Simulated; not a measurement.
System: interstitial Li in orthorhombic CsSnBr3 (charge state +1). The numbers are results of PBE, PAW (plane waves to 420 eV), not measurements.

Cell of 80 host sites held at the relaxed PBE lattice; one k-point at (0.250, 0.250, 0.250); Fermi-Dirac width 0.01 eV, spin-restricted; finite-size errors left in. Static, classical nuclei. Spin-orbit coupling is left out. The charge state is imposed; whether it is stable for some Fermi level was not computed. Sites that were not tried may lie lower. The start lies 0.061 eV above the lowest site run (PBE).

Barriers: single points on a 2×2×2 k-point mesh shifted by half a step at the bands' geometries.

The step: several atoms move together, Li the farthest. Atoms about the jump, Cartesian Å from the middle of the jump, before and after:

```csv
atom,x0,y0,z0,x1,y1,z1
Li1,-1.45,0.00,-0.24,1.45,0.00,0.24
Br2,0.35,0.00,-1.84,0.11,0.01,-1.81
Br3,1.76,2.71,1.09,1.67,2.25,1.13
Br4,1.76,-2.70,1.09,1.66,-2.25,1.13
Br5,-2.33,-2.16,0.37,-2.37,-2.58,0.39
Br6,-2.32,2.16,0.37,-2.36,2.58,0.39
Cs7,0.20,0.00,3.32,-0.63,0.00,3.26
Sn8,0.06,-3.04,-1.33,-0.13,-2.99,-1.30
Sn9,0.06,3.05,-1.33,-0.12,2.98,-1.30
```

**Question.** Give the saddle-point geometry and the barrier.

**Answer.** 
| atom | x | y | z |
|---|---|---|---|
| Li1 | 0.22 | -0.06 | 0.28 |
| Br2 | 0.26 | 0.06 | -2.17 |
| Br3 | 1.61 | 2.02 | 0.97 |
| Br4 | 1.70 | -2.11 | 0.94 |
| Br5 | -2.00 | -1.94 | 0.50 |
| Br6 | -2.13 | 2.11 | 0.42 |
| Cs7 | -0.35 | -0.01 | 3.58 |
| Sn8 | -0.07 | -3.00 | -1.33 |
| Sn9 | -0.09 | 2.95 | -1.34 |
It lies 0.14 eV above the start and 0.081 eV above the end. The saddle point's order was not checked.
